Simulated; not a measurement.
Consider Se (space group P3_121, No. 152; a = 4.535 Å, c = 5.041 Å; made of chains). Axes: x lies along a and z along c of the hexagonal cell.

Method: DFT with PBE, PAW potentials and a 420 eV plane-wave cutoff, no SOC.

Before the change:

```
Property               Value
-------------------  -------
Smallest direct gap  1.24 eV
Band gap             1.04 eV
```

Modification: a pure shear with ε_xy = ε_yx = -0.0091, atoms relaxed at fixed cell.

Q: What does the calculation give for the smallest direct gap after the change?

A: The smallest direct gap increases by 0.15 eV, from 1.24 eV to 1.39 eV.

Q: How does this affect the band gap?

A: The band gap increases by 0.23 eV, from 1.04 eV to 1.27 eV.

The cells carry an imposed strain or load. Whether these cells are dynamically stable was not tested. No dispersion term is included, though the crystal is made of layers, chains or molecules, so its spacings can come out too wide.
